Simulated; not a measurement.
## Competing hops of Se vacancy in monolayer 1H MoSe2, neutral cell

System: Se vacancy in monolayer 1H MoSe2 (neutral cell). The numbers are results of PBE, PAW (plane waves to 420 eV), not measurements.

Cell of 48 host sites held at the relaxed PBE lattice; the Γ point alone; Fermi-Dirac width 0.01 eV, spin-restricted; finite-size errors left in. Static, classical nuclei. The charge state is imposed; whether it is stable for some Fermi level was not computed. Forms of the defect that were not tried may lie lower.

Barriers: single points on a 2×2×1 k-point mesh through Γ at the bands' geometries.

```
Route                                                     Start site over the lowest site run (eV)  Hop (Å)  Forward barrier (eV)  Backward barrier (eV)                             Neighbours at the start                          Neighbours at the saddle                        Saddle order  Forward, on the band's own sampling (eV)
--------------------------------------------------------  ----------------------------------------  -------  --------------------  ---------------------  --------------------------------------------------  ------------------------------------------------  ----------------------------------  ----------------------------------------
one Se atom jumps into the vacancy from a nearby Se site                                      0.00     3.11                  2.01                   2.01  Mo at 2.53, Mo at 2.54, Mo at 2.57; 2 Se at 3.22 Å  Mo at 2.39, Mo at 2.83, Mo at 2.84; Se at 2.74 Å  not checked, on a symmetry element                                      2.06
```

Paths come from climbing-image nudged elastic band runs.  A band can be held on a symmetry element, so unchecked saddle points there may be too high. A further band (one Se atom jumps into the vacancy from a nearby Se site, 3.57 Å) gave 2.83 eV forward on its own sampling, 2.83 eV above the lowest site run, but at one of its points the charge lies in the host's bands or the defect's levels are part-filled, so it is not taken as a result.
